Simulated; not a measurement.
Level of theory: PBE (plane waves to 420 eV, PAW).

Planar average of the electrostatic potential across the slab, in eV from the Fermi level, for the (111) surface of ScAl3 in its 1x1 cell (cut with top plane 3 Al + Sc, bottom plane 3 Al + Sc), outermost plane spacing 2.37 Å in the ideal cut:

(z (Å), V (eV)): (3.67, 4.27); (3.95, 4.27); (4.24, 4.27); (4.52, 4.26); (4.80, 4.25); (5.08, 4.23); (5.37, 4.20); (5.65, 4.12); (5.93, 3.96); (6.21, 3.66); (6.50, 3.05); (6.78, 1.90); (7.06, -0.30); (7.34, -3.84); (7.63, -6.71); (7.91, -8.53); (8.19, -9.07); (8.47, -7.56); (8.75, -3.85); (9.04, -0.71); (9.32, -0.01); (9.60, -1.86); (9.88, -5.39); (10.17, -8.09); (10.45, -9.38); (10.73, -8.90); (11.01, -6.39); (11.30, -2.56); (11.58, -0.35); (11.86, -0.79); (12.14, -3.81); (12.43, -7.31); (12.71, -9.23); (12.99, -9.36); (13.27, -7.71); (13.56, -4.42); (13.84, -1.18); (14.12, -0.40); (14.40, -2.36); (14.69, -6.01); (14.97, -8.66); (15.25, -9.57); (15.53, -8.66); (15.81, -6.01); (16.10, -2.36); (16.38, -0.41); (16.66, -1.18); (16.94, -4.42); (17.23, -7.71); (17.51, -9.36); (17.79, -9.23); (18.07, -7.31); (18.36, -3.81); (18.64, -0.79); (18.92, -0.35); (19.20, -2.56); (19.49, -6.39); (19.77, -8.90); (20.05, -9.38); (20.33, -8.09); (20.62, -5.39); (20.90, -1.86); (21.18, -0.01); (21.46, -0.71); (21.75, -3.85); (22.03, -7.56); (22.31, -9.07); (22.59, -8.53); (22.88, -6.71); (23.16, -3.84); (23.44, -0.30); (23.72, 1.90); (24.00, 3.05); (24.29, 3.66); (24.57, 3.96); (24.85, 4.12); (25.13, 4.19); (25.42, 4.23); (25.70, 4.25); (25.98, 4.26); (26.26, 4.27); (26.55, 4.27); (26.83, 4.27)

Set-up: 28 atoms, Al21Sc7, 14.2 Å thick at the start; mesh 8x8x1; 0.1 eV smearing; dipole correction on; all atoms relaxed; start symmetry kept, larger cells not searched; no spin, no spin-orbit, no U.

The vacuum level lies 4.27 eV above the Fermi level over the top face and 4.27 eV above it under the bottom face.
